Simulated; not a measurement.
## How the smallest direct gap on the k points sampled of B4C (Cm, No. 8, 15 atoms in the cell; start mp-1238815) moves with the method

No measured value is used here.

```json
[
 {"level (code)": "LDA", "value (eV)": "3.00"},
 {"level (code)": "PBEsol", "value (eV)": "3.01"},
 {"level (code)": "r²SCAN", "value (eV)": "3.45"},
 {"level (code)": "dielectric-dependent PBEsol hybrid", "value (eV)": "4.02"},
 {"level (code)": "HSE06", "value (eV)": "4.12"},
 {"level (code)": "PBE0", "value (eV)": "4.84"}
]
```

At these levels the smallest gap is indirect and lower: LDA 2.83, PBEsol 2.82, r²SCAN 3.17, dielectric-dependent PBEsol hybrid 3.71, HSE06 3.75, PBE0 4.47 eV. Computed values are for a static lattice.  The dielectric-dependent PBEsol hybrid took an exact-exchange fraction of 0.140 (1/ε∞ as computed). Values are at the PBEsol cell. Cutoffs and k meshes differ between the levels. The program's density-functional and Hartree–Fock values are scalar-relativistic unless marked +SOC, with PAW data made under PBE.

A start named mp-… is a Materials Project structure, which need not be a measured phase.

The program is an electronic-structure code.
